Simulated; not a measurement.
The starting structures come from a database of crystals and need not be the phases stable at ambient conditions.

 Where the default PAW files enter, the runs use the earlier of the program's two default sets.

Here is the system:

```xyz
16
Lattice="3.9435 0.0000 0.0000 0.0000 7.7811 0.0000 0.0133 0.0000 7.5393" Properties=species:S:1:pos:R:3 pbc="T T T"
W      0.2162     5.5694     1.9209
W      3.7406     2.2117     5.6185
W      3.7340     1.6788     1.8488
W      0.2229     6.1022     5.6905
O      0.0143     0.1042     5.6600
O      3.9426     7.6769     1.8793
O      3.9493     3.9947     5.6490
O      0.0076     3.7864     1.8903
O      3.9453     1.9484     3.7578
O      0.0115     5.8327     3.7815
O      0.0049     5.8389     0.0118
O      3.9520     1.9422     7.5275
O      1.9570     2.0998     5.6491
O      1.9998     5.6813     1.8903
O      2.0065     5.9903     5.6599
O      1.9504     1.7907     1.8794
```

Space group of this cell: P2_1/c. The cell is taken as given; by PBEsol its mean pressure is -7.3 GPa.

All values below come from PBEsol (plane waves, PAW).

The current runs along the normal of the first two printed vectors; no spin-orbit coupling. Scaled by the factor s: all lengths (ions clamped). Meshes 8×4×4 and 8×4 across the current in all rows.

```tsv
s	mean pressure (GPa)	band gap (eV)
0.98	6.7	1.54
1.00	-7.3	1.40
1.02	-17.7	?
```

Q: Take the slope of the band gap against ln s from the two given rows, extrapolate to s = 1.02, and say what the run there gives.

A: Slope = (1.54 − 1.40) / ln 0.98 = -6.93 eV. The line gives 1.40 + (-6.93) × ln 1.02 = 1.26 eV. The run gives 1.27 eV, which agrees with the line within the rounding of the printed gaps.
